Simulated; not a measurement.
The reference is InN in the wurtzite structure (space group P6_3mc, No. 186; a = 3.5805 Å, c = 5.7878 Å).

Now apply this change: cell and atoms relaxed at a pressure of 22.5 GPa.

Levels (PAW): PBE (420 eV, no SOC); PBE+SOC (420 eV, with spin-orbit coupling).

The geometry is relaxed with PBE.

PBE pressure: 225.0 kbar
PBE valence-band top at Γ: 0.00, 0.00, -0.07 eV
PBE band gap: 0.11 eV

With PBE+SOC at the same geometry, the pressure falls by 1.2 kbar, from 225.0 kbar to 223.8 kbar; the valence-band top at Γ (three highest Kramers pairs, from the VBM) becomes 0.00, -0.01, -0.08 eV (PBE: 0.00, 0.00, -0.07 eV); the band gap stays essentially unchanged (0.11 eV against 0.10 eV).

Single points use the geometry relaxed with PBE. The spin-orbit shifts are approximate. Load acts through the strain it causes; cell and atoms are relaxed under it. No phonon test of stability was made. Tetrahedral semiconductors of this kind turn to denser phases somewhere between about 1 and 50 GPa; those were not computed, so compressed cells here can lie past the real transition. The runs without spin-orbit coupling are not spin-polarised. A zero or small gap of InN can be the functional's error rather than a property of the material.
